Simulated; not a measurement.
Here is the system:

```yaml
crystal:
  lattice:
    - [5.07942, 0.00000, 0.00000]
    - [2.53971, 4.39891, 0.00000]
    - [2.53971, -1.46630, 4.31635]
  atoms:
    - { symbol: K, position: [0.50432, 0.24784, 0.74352] }
    - { symbol: K, position: [0.49568, 0.75216, 0.25648] }
    - { symbol: S, position: [0.00000, 0.00000, 0.00000] }
```

No spin polarisation.

Method: DFT with PBEsol, PAW potentials and a 420 eV plane-wave cutoff, without spin-orbit coupling. k-mesh 8×8×8 (Γ-centred); smearing 0.05 eV (Fermi–Dirac).

**Question.** What band gap does the calculation give?

**Answer.** 2.38 eV.

**Question.** Predict the pressure (mean of the normal stresses, compression positive).

**Answer.** 0.50 GPa.

**Question.** Predict the electron mass.

**Answer.** 0.35 mₑ (at Γ).

The cells carry an imposed strain or load. Effective masses come from finite differences of ±0.01 Å⁻¹. No phonon test of stability was made. The cell was made from K2S in the anti-fluorite structure (space group Fm-3m, No. 225) by this change: biaxial strain −2.08 %, plane normal [111], relaxed out of plane.
